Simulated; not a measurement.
A structure of rock-salt ZrN (0 0 1) on 3C silicon carbide (0 0 1) (film strained to the substrate, faces as cut) off equilibrium:

```xyz
19
Lattice="3.0971 0.0000 0.0159 0.0000 3.0971 0.0432 -0.4061 -0.2131 22.7418" Properties=species:S:1:pos:R:3 pbc="T T T"
C      0.0795     1.3936     3.4997
C      1.6948    -0.1442     1.2577
C      0.0532     1.3638     7.8293
C      1.6144    -0.1744     5.6420
C      0.0388     1.3081    12.1594
C      1.5935    -0.2057     9.9782
Si     0.0715    -0.1682     4.5378
Si     1.6289     1.4057     2.3733
Si     0.0500    -0.1982     8.9073
Si     1.6073     1.3616     6.7497
Si     1.5921     1.3279    11.1380
N      0.0605     2.6238    16.9853
N      1.6170     1.2901    14.5860
N     -0.0242     2.7120    21.5349
N      1.5931     1.0395    19.1278
Zr     1.6110     1.0731    16.6972
Zr     0.0729     2.8317    13.7787
Zr     1.5412     1.1025    22.3242
Zr     0.0460     2.5783    19.4051
```

Method: PBE (plane waves to 420 eV, PAW). No spin–orbit coupling; the runs are not spin-polarised. Its k-point mesh 10×10×1, Fermi–Dirac width 0.05 eV.

Question: What forces act on the atoms (eV/Å, in the order given), and what is the pressure?

Answer: 
```csv
atom,Fx,Fy,Fz
C1,-0.008,0.000,-0.968
C2,0.017,0.015,0.158
C3,0.021,-0.073,-0.123
C4,0.003,-0.006,-0.305
C5,0.050,-0.009,-0.123
C6,0.028,-0.052,0.234
Si7,0.042,0.036,0.568
Si8,0.105,-0.165,0.825
Si9,-0.005,0.005,-0.058
Si10,0.016,0.053,0.245
Si11,0.006,-0.019,-0.463
N12,-0.021,0.147,-0.084
N13,-0.009,-0.277,-0.354
N14,0.080,-0.356,0.172
N15,-0.022,0.153,0.338
Zr16,0.004,0.167,-0.399
Zr17,-0.090,-0.039,1.231
Zr18,-0.165,0.287,-0.955
Zr19,-0.053,0.134,0.062
```

Pressure: 1.34 GPa.
